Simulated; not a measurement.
Structures of equal composition on the (100) surface of rock-salt TaC: Mo on all Ta sites of the second plane; Mo on all Ta sites of the top plane. The slabs share one bottom face, and each structure is named by its start. These are constructed structures in small cells; real faces may alloy, dewet or reconstruct in larger ones, and not all known structures of the face are among them. Slabs of about 11 Å with all that they carry, Fermi-Dirac smearing of 0.1 eV. Bottom of the slabs: a bare face, its two planes held. Relaxed from the named starts with such symmetry as they have, on meshes of like density; energies extrapolated to zero smearing; no spin-orbit coupling, no U. Spin-polarised runs, if any, are marked in brackets, and their order is one that fits the cell; the others ran without spin.

Host crystal: rock-salt TaC, a metal or without a clear band gap (PBE).

Method: r2SCAN, at the PBE geometry (plane waves to 500 eV, PAW).

### Question
Rank these by energy per 1x1 cell (lowest first), as r2SCAN, at the PBE geometry gives it.

### Answer
Mo on all Ta sites of the second plane (0.000 eV), Mo on all Ta sites of the top plane (0.143 eV)
